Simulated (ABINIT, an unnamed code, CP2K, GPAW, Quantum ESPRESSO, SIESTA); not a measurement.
**Code comparison for As (P-1, 2 atoms in the cell)**

Self-consistent single point.

```xyz
2
Lattice="1.8774 1.0839 3.7043 -1.8774 1.0839 3.7043 0.0000 -2.1678 3.7043" Properties=species:S:1:pos:R:3 pbc="T T T"
As    -0.0182    -0.0140     2.4756
As     0.0182     0.0140     8.6374
```

All programs got the same cell, k-point mesh and kind of occupations (in the unnamed code's words: kpoints.mp_grid.grid = 7 7 7; scf.occupations.method = fermi_dirac; scf.occupations.width = 0.0073 Ry); potentials, basis and cutoffs are each program's usual ones.

| code | model | pressure (GPa) | largest force (eV/Å) | cutoff |
|---|---|---|---|---|
| SIESTA | GGA PBE, numerical atomic orbitals DZP, PseudoDojo PBE standard norm-conserving potentials (rewritten from UPF to PSML) | 6.93 | 1.581 | grid 300 Ry |
| Quantum ESPRESSO | PBE, SSSP 1.1.2 precision (PBE) pseudopotentials | 2.77 | 0.690 | 45 Ry |
| ABINIT | PBE, PAW (JTH v2.0 PBE PAW) | 2.71 | 0.671 | 20 Ha |
| unnamed code | PBE, default PAW files | 2.59 | 0.648 | 30.9 Ry |
| CP2K | PBE, GPW, DZVP-MOLOPT-SR-GTH basis, GTH-PBE potentials (GTH_POTENTIALS) | 3.28 | 0.824 | grid 400 Ry |
| GPAW | PBE, GPAW PAW datasets PBE (gpaw-data 1.0.1) | 2.83 | 0.705 | 600 eV |

The spread over the programs that give each value: pressure within 4.34 GPa; largest force within 0.933 eV/Å.

The starting cell comes from a database of computed structures (which also holds hypothetical and non-ambient phases and stackings), without a prior relaxation at this level. Its atoms were displaced at random from the sites of space group no. 166.

Why do the programs differ, and what cannot be compared?

Differences of this kind can come from the potentials, where these differ, and from what each basis and cutoff leave unconverged. The valence holds different numbers of electrons (SIESTA 30, Quantum ESPRESSO 10, ABINIT 30, the unnamed code 30, CP2K 10, GPAW 10). The zero of total energies and Fermi levels follows the potentials and each program's conventions, so they are not compared here. SIESTA and CP2K use small atom-centred bases, whose incompleteness enters pressures, forces and empty levels differently from a plane-wave cutoff. The unnamed code's pressure is given at a fixed set of plane waves, as the other plane-wave codes print theirs. The unnamed code's smearing width was typed in Ry to four decimals, so it matches the others to a few per cent. In the pressure, SIESTA (by 4.19) lies more than 1 GPa from the median of the plane-wave programs. In the force vectors, SIESTA (by 0.926) and CP2K (by 0.149) lie more than 0.08 eV/Å from the median of the plane-wave programs.

Left out of this page: PySCF and Elk (not drawn, or without a comparable value); FLEUR (unsound by tests on forces, stress, charge or solver warnings).

Keys are those of the unnamed code.
